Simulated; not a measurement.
Starting geometry of a relaxation of a model of amorphous alumina (Al40O60), as a machine-learned potential (CHGNet) left it. It is a model cell: composition and starting density were chosen by hand, and all elements were melted together.

```
Al2O3
1.0
   10.29870     0.00000     0.00000
    0.00000    10.29870     0.00000
    0.00000     0.00000    10.29870
Al O
40 60
Direct
  0.12027   0.00578   0.32934
  0.24783   0.54199   0.24027
  0.66071   0.10126   0.17250
  0.07918   0.73058   0.43337
  0.58109   0.52661   0.61864
  0.52774   0.96460   0.71260
  0.11704   0.38032   0.73386
  0.58007   0.83567   0.29398
  0.51779   0.65787   0.07828
  0.25932   0.09658   0.07608
  0.58973   0.34425   0.97266
  0.35169   0.48528   0.95070
  0.91389   0.17680   0.52277
  0.09192   0.64720   0.99126
  0.73401   0.37332   0.45003
  0.75888   0.88492   0.59118
  0.62774   0.22954   0.67802
  0.38727   0.27631   0.73937
  0.21568   0.92400   0.60948
  0.76723   0.58833   0.89164
  0.79634   0.67747   0.13790
  0.48943   0.70935   0.80786
  0.98672   0.89010   0.08272
  0.94660   0.17595   0.24890
  0.90156   0.57738   0.61972
  0.38571   0.01821   0.35785
  0.97124   0.47801   0.33822
  0.85717   0.33714   0.85489
  0.29229   0.79448   0.19282
  0.51473   0.95292   0.00630
  0.20780   0.62621   0.70290
  0.79353   0.02850   0.88544
  0.76856   0.39076   0.16020
  0.00047   0.83191   0.77690
  0.07103   0.13877   0.79022
  0.26606   0.30287   0.31187
  0.08809   0.29051   0.03546
  0.84923   0.92933   0.34629
  0.45135   0.76427   0.54263
  0.51791   0.53401   0.31262
  0.14381   0.13849   0.95255
  0.62650   0.66943   0.23603
  0.18986   0.69331   0.30994
  0.01410   0.87423   0.37059
  0.92272   0.90753   0.91736
  0.48817   0.13390   0.70748
  0.74490   0.50873   0.55310
  0.65758   0.25797   0.11175
  0.86054   0.53207   0.21671
  0.64878   0.41320   0.30886
  0.43117   0.84154   0.38702
  0.95822   0.61047   0.44838
  0.99212   0.24768   0.66166
  0.59714   0.82166   0.62467
  0.50808   0.87383   0.85794
  0.03284   0.03652   0.16884
  0.25448   0.48136   0.79797
  0.80184   0.08623   0.27014
  0.19564   0.51667   0.06092
  0.75917   0.43583   0.98796
  0.26855   0.97452   0.21672
  0.22112   0.23661   0.72234
  0.51284   0.60496   0.47630
  0.87979   0.76268   0.66705
  0.11478   0.71066   0.82989
  0.47575   0.83443   0.12352
  0.09278   0.97538   0.72231
  0.93935   0.29883   0.13232
  0.37930   0.91037   0.63812
  0.89020   0.33216   0.38961
  0.54962   0.01836   0.27207
  0.35319   0.18144   0.37906
  0.90185   0.15993   0.87186
  0.61771   0.59659   0.77527
  0.71482   0.84637   0.41019
  0.38523   0.64263   0.19964
  0.85774   0.49974   0.77276
  0.15596   0.75997   0.58570
  0.39935   0.65440   0.94047
  0.91851   0.64980   0.99804
  0.85559   0.83417   0.18364
  0.42834   0.33164   0.89746
  0.86306   0.00776   0.51744
  0.03366   0.36883   0.89166
  0.71020   0.00435   0.73395
  0.67982   0.01299   0.01952
  0.68640   0.27877   0.82963
  0.13725   0.79394   0.08020
  0.21495   0.24874   0.15302
  0.73534   0.23162   0.54688
  0.23102   0.98303   0.45456
  0.67835   0.69005   0.00264
  0.13294   0.42862   0.31780
  0.41447   0.08372   0.02003
  0.37173   0.43715   0.30943
  0.07588   0.51922   0.63949
  0.51309   0.36641   0.63896
  0.04306   0.15174   0.38974
  0.50922   0.47776   0.06073
  0.38123   0.66576   0.67546
```

Level of theory: PBE, scalar-relativistic without spin-orbit coupling (plane waves to 420 eV, PAW). Sampling: the zone centre alone; Fermi-Dirac width 0.02 eV; no spin polarisation. The cell may change its volume and shape.

Cut-offs for bonds: Al-Al 2.66 Å, Al-O 2.26 Å, O-O 1.58 Å. Two cations that share two anions don't count as bonded, nor two that share one unless they lie closer than Al-Al 2.59 Å.

Task: What does the relaxation do?

Result: The energy falls by 11 meV/atom in 11 steps, and the largest force component goes from 0.30 to 0.008 eV/Å. Self-consistency was reached. The volume changes by +1.0 %, to 1102.9 Å³ (the energy change holds a step of up to some meV/atom where a fresh plane-wave basis is taken at the new cell). Stress components of up to 0.0 GPa stay. Mean coordination at one set of cut-offs (metal atoms count anions alone where O, N, F or Cl are present): Al 4.60 to 4.62, O 3.07 to 3.08.

Task: Which 6 atoms move most, and how (Å, apart from the cell's own change and a common shift)?

Result: 
| atom | dx | dy | dz |
|---|---|---|---|
| Al37 | -0.39 | -0.55 | -0.04 |
| O53 | -0.28 | -0.13 | 0.27 |
| O73 | 0.05 | -0.01 | 0.36 |
| O41 | 0.06 | -0.35 | -0.01 |
| O98 | -0.21 | -0.08 | 0.23 |
| Al24 | -0.15 | 0.13 | 0.24 |
